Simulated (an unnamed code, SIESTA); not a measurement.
MoS2 (P1, 6 atoms in the cell) computed with different codes at matched settings

Relaxation of cell and atoms. The two layers are stacked with Mo above Mo, unlike natural 2H MoS2, where Mo lies above S.

```
MoS2
1.0
    3.18543     0.00000     0.00000
   -1.59272     2.75866     0.00000
    0.00000     0.00000    13.17839
Mo S
2 4
Direct
  0.00326   0.00244   0.25072
  0.00293   0.99844   0.74778
  0.32478   0.66588   0.36722
  0.66227   0.34144   0.63465
  0.66420   0.32552   0.86650
  0.34257   0.66629   0.13313
```

Shared settings, as the unnamed code writes them: kpoints.mp_grid.grid = 6 6 2; scf.occupations.method = fixed. Potentials and cutoffs stand in the table.

```json
[
 {"code": "SIESTA", "model": "GGA PBEsol, numerical atomic orbitals TZP, PseudoDojo PBEsol standard norm-conserving potentials (rewritten from UPF to PSML)", "final volume (Å³/atom)": "17.46", "gap on the mesh (eV)": "0.937", "cutoff": "grid 300 Ry"},
 {"code": "unnamed code", "model": "PBEsol, PAW files made with PBE", "final volume (Å³/atom)": "18.55", "gap on the mesh (eV)": "1.182", "cutoff": "default"}
]
```

Gaps are read on the mesh, each in the program's own relaxed cell. No dispersion correction was used, so the spacing between the layers is only weakly held and sensitive to the basis. The volumes differ almost wholly along c, which ends at 12.26 Å in SIESTA and 13.01 Å in the unnamed code.

The spread over the programs that give each value: final volume within 1.09 Å³/atom; gap on the mesh within 0.245 eV.

SIESTA uses small atom-centred bases, whose incompleteness enters pressures, forces and empty levels differently from a plane-wave cutoff. The programs treat the finite-basis stress differently while the cell relaxes: the unnamed code adds an estimate of it.

The starting cell comes from a database of computed structures (which also holds hypothetical and non-ambient phases and stackings), without a prior relaxation at this level. Its atoms were displaced at random from the sites of space group no. 194.

Keys are those of the unnamed code.
